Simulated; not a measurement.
A structure of (Al,Rh)2O3 alloy cell AlRhO3 (corundum start) off equilibrium:

```xyz
30
Lattice="5.0140 0.0000 0.0000 -2.5070 4.3422 0.0000 0.0000 0.0000 13.5694" Properties=species:S:1:pos:R:3 pbc="T T T"
Al     2.5070     4.3422    11.5627
Al     2.5070     1.4474     2.5060
Rh     0.0000     2.8948     6.9421
Rh     2.5070     4.3422     4.6633
Al     2.5070     1.4474     9.4329
Rh     0.0000     2.8948     0.1839
Al     2.5070     4.3422     2.0067
Rh     2.5070     1.4474     6.6274
Al     0.0000     2.8948    11.0634
Rh     2.5070     4.3422     8.9062
Rh     2.5070     1.4474    13.3856
Al     0.0000     2.8948     4.1366
O     -1.4856     2.8617     5.5252
O      3.4043     0.0112    10.2731
O      0.9762     1.3761     1.2149
O      0.7142     4.1979     5.5252
O      0.8145     1.3884    10.2731
O      3.2106     2.8087     1.2149
O      3.9925     1.4805     8.0442
O      1.5308     2.9661    12.3545
O     -0.8973     4.3310     3.2963
O      1.7356     2.7174     8.0442
O     -0.8271     4.1848    12.3545
O      4.2188     1.3996     3.2963
O      1.7928     0.1443     8.0442
O     -0.7036     1.5335    12.3545
O      1.6925     2.9538     3.2963
O      0.7714     1.6248     5.5252
O      3.3021     2.9426    10.2731
O      3.3341     0.1574     1.2149
```

All values below come from PBE (plane waves to 420 eV, PAW). Scalar-relativistic, without spin–orbit coupling. Its k-point mesh 5×5×2, Fermi–Dirac width 0.01 eV.

Question: What forces act on the atoms (eV/Å, in the order given), and what is the pressure?

Answer: 
```csv
atom,Fx,Fy,Fz
Al1,0.000,0.000,-0.309
Al2,0.000,0.000,0.079
Rh3,0.000,0.000,0.040
Rh4,0.000,0.000,-0.292
Al5,0.000,0.000,-0.533
Rh6,0.000,0.000,-0.291
Al7,0.000,0.000,0.309
Rh8,0.000,0.000,-0.040
Al9,0.000,0.000,-0.079
Rh10,0.000,0.000,0.292
Rh11,0.000,0.000,0.291
Al12,0.000,0.000,0.533
O13,0.155,-0.117,0.242
O14,0.133,0.078,0.087
O15,0.253,0.262,-0.267
O16,-0.178,-0.076,0.242
O17,0.001,-0.154,0.087
O18,0.100,-0.350,-0.267
O19,-0.155,0.117,-0.242
O20,-0.253,-0.262,0.267
O21,-0.133,-0.078,-0.087
O22,-0.023,-0.193,-0.242
O23,0.353,-0.088,0.267
O24,0.134,-0.076,-0.087
O25,0.178,0.076,-0.242
O26,-0.100,0.350,0.267
O27,-0.001,0.154,-0.087
O28,0.023,0.193,0.242
O29,-0.134,0.076,0.087
O30,-0.353,0.088,-0.267
```

Pressure: -0.30 GPa.
